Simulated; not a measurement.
Start of a relaxation of Nb(N,C) alloy cell Nb2CN (rock salt start), prepared with a machine-learned potential:

```yaml
crystal:
  lattice:
    - [0.00000, 4.47719, 4.47303]
    - [4.47719, 0.00000, 4.47303]
    - [4.47719, 4.47719, 0.00000]
  atoms:
    - { symbol: Nb, position: [0.00000, 0.00000, 0.00000] }
    - { symbol: Nb, position: [0.00000, 0.00000, 0.50000] }
    - { symbol: Nb, position: [0.00000, 0.50000, 0.00000] }
    - { symbol: Nb, position: [0.00000, 0.50000, 0.50000] }
    - { symbol: Nb, position: [0.50000, 0.00000, 0.00000] }
    - { symbol: Nb, position: [0.50000, 0.00000, 0.50000] }
    - { symbol: Nb, position: [0.50000, 0.50000, 0.00000] }
    - { symbol: Nb, position: [0.50000, 0.50000, 0.50000] }
    - { symbol: N, position: [0.25000, 0.25000, 0.25000] }
    - { symbol: N, position: [0.25000, 0.25000, 0.75000] }
    - { symbol: C, position: [0.25000, 0.75000, 0.25000] }
    - { symbol: C, position: [0.25000, 0.75000, 0.75000] }
    - { symbol: C, position: [0.75000, 0.25000, 0.25000] }
    - { symbol: C, position: [0.75000, 0.25000, 0.75000] }
    - { symbol: N, position: [0.75000, 0.75000, 0.25000] }
    - { symbol: N, position: [0.75000, 0.75000, 0.75000] }
```

Computed with PBE (plane waves to 420 eV, PAW). Spin–orbit coupling is left out; the runs are not spin-polarised. Its k-point mesh 5×5×5, Fermi–Dirac width 0.05 eV.

Held fixed: nothing of the cell; free forces relaxed under 0.03 eV/Å.

Task: What does it relax into, and how much energy is released?

Result: The energy falls by 0.038 eV, and the end has space group P4/mmm, which the start had and the run cannot lower.

```yaml
crystal:
  lattice:
    - [0.00000, 4.45326, 4.45486]
    - [4.45326, 0.00000, 4.45486]
    - [4.45326, 4.45326, 0.00000]
  atoms:
    - { symbol: Nb, position: [0.00000, 0.00000, 0.00000] }
    - { symbol: Nb, position: [0.00000, 0.00000, 0.50000] }
    - { symbol: Nb, position: [0.00000, 0.50000, 0.00000] }
    - { symbol: Nb, position: [0.00000, 0.50000, 0.50000] }
    - { symbol: Nb, position: [0.50000, 0.00000, 0.00000] }
    - { symbol: Nb, position: [0.50000, 0.00000, 0.50000] }
    - { symbol: Nb, position: [0.50000, 0.50000, 0.00000] }
    - { symbol: Nb, position: [0.50000, 0.50000, 0.50000] }
    - { symbol: N, position: [0.25000, 0.25000, 0.25000] }
    - { symbol: N, position: [0.25000, 0.25000, 0.75000] }
    - { symbol: C, position: [0.25000, 0.75000, 0.25000] }
    - { symbol: C, position: [0.25000, 0.75000, 0.75000] }
    - { symbol: C, position: [0.75000, 0.25000, 0.25000] }
    - { symbol: C, position: [0.75000, 0.25000, 0.75000] }
    - { symbol: N, position: [0.75000, 0.75000, 0.25000] }
    - { symbol: N, position: [0.75000, 0.75000, 0.75000] }
```
